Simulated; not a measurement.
## zinc-blende InAs: the defect Zn interstitial

All values below come from PBE, PAW (plane waves to 420 eV). Set-up: 64-site cell; 2×2×2 shifted k-points; start: void with 4As nearest; no spin–orbit coupling; the functional closes the host's gap; finite-size errors of tenths of an eV.

Neighbours after relaxation, in Å: of the Zn atom: As 2.68, As 2.68, As 2.69, As 2.69.

The name describes the start; the neighbours show where the atoms ended.

| charge | moment (μB) | largest move off a lattice site (Å) |
|---|---|---|
| 0 | not spin-polarised | 0.08 |

Only this one site and start is shown, so these values don't tell whether another interstitial site lies lower.
